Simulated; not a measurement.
Surface: Si(111) 1x1 surface, 6 top atoms, 3 bilayers, bottom bilayer H-capped and fixed, every top atom capped by H; cell 11.5 x 6.6 Å; two neighbouring H replaced by OH; about 7 Å thick over the host's atoms, 18 atoms held. Level of theory: PBE-D3(BJ) (plane waves to 420 eV, PAW). Sampling: 1x2x1 k points. The slab states were run without spin polarisation. Slab thickness, cell and mesh are as stated and are not converged limits. Electronic energies at 0 K: ends relaxed, saddle points by climbing-image NEB or a search from the band's top, no zero-point energy. The program's default check of the saddle order raised no doubt, which doesn't prove first order. The ends were relaxed from one prepared geometry each.

The reaction: BCl3 exchanges a ligand with a surface O-H group and HCl forms. Bonds to break: O(46)-H(47), B(a0)-Cl(a2). Bonds to form or keep: O(46)-B(a0), H(47)-Cl(a2).

Relaxed start, atoms near the reaction:

| atom | x (Å) | y (Å) | z (Å) |
|---|---|---|---|
| Si(1) | 1.976 | 3.359 | 9.426 |
| Si(2) | 1.925 | 1.118 | 8.733 |
| Si(15) | 3.833 | 6.639 | 9.488 |
| Si(16) | 5.661 | 3.346 | 9.468 |
| Si(17) | 5.763 | 1.107 | 8.787 |
| Si(18) | 3.831 | 4.482 | 8.567 |
| H(29) | 3.810 | 6.551 | 10.984 |
| Si(33) | 7.659 | 4.443 | 8.872 |
| H(44) | 7.705 | 6.659 | 11.077 |
| O(46) | 5.046 | 3.427 | 11.121 |
| H(47) | 4.033 | 3.464 | 11.210 |
| O(48) | 2.396 | 3.484 | 11.081 |
| H(49) | 1.923 | 2.970 | 11.756 |
| B(a0) | 5.752 | 3.460 | 12.499 |
| Cl(a1) | 5.932 | 5.212 | 12.994 |
| Cl(a2) | 4.681 | 2.490 | 13.624 |
| Cl(a3) | 7.387 | 2.650 | 12.174 |

Task: Is there a barrier, and what are it and the reaction energy?

Result: Barrier 0.40 eV forward and 0.68 eV back, reaction energy -0.28 eV (the top comes from a saddle search started at the highest image of an unfinished band).

Task: How long are the bonds that change, at the top of the path?

Result: 
```json
[
 {"pair": "O(46)-H(47)", "start (Å)": "1.02", "top (Å)": "1.95", "end (Å)": "3.97"},
 {"pair": "O(46)-B(a0)", "start (Å)": "1.55", "top (Å)": "1.45", "end (Å)": "1.34"},
 {"pair": "H(47)-Cl(a2)", "start (Å)": "2.68", "top (Å)": "2.19", "end (Å)": "1.32"},
 {"pair": "B(a0)-Cl(a2)", "start (Å)": "1.83", "top (Å)": "1.91", "end (Å)": "4.56"}
]
```
